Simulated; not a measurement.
Be, element substitutions

Consider Be in the hcp (Mg type) structure (space group P6_3/mmc, No. 194; a = 2.2637 Å, c = 3.5639 Å).

Each row replaces one element on all its sites; cell and atoms are relaxed.

Level of theory: r2SCAN, PAW, cutoff 500 eV, spin-orbit coupling left out.

| change | density | shortest interatomic distance | c/a ratio |
|---|---|---|---|
| base | 1.89 g/cm³ | 2.210 Å | 1.574 |
| Be → Si | 3.41 g/cm³ | 2.642 Å | 1.714 |
| Be → Fe | 7.61 g/cm³ | 2.533 Å | 1.732 |
| Be → C | 3.28 g/cm³ | 1.830 Å | 0.902 |
| Be → Mg | 1.79 g/cm³ | 3.173 Å | 1.633 |

Magnetic state unchecked against other starts. A substituted structure can be a hypothetical phase: it was relaxed in the symmetry of its start and not tested for stability. Hcp Si, Fe and C are not these elements' stable forms at ambient pressure. Fe was run ferromagnetic and kept about 2.9 μB per atom, and its row holds for that state only; the other rows are without spin polarisation.
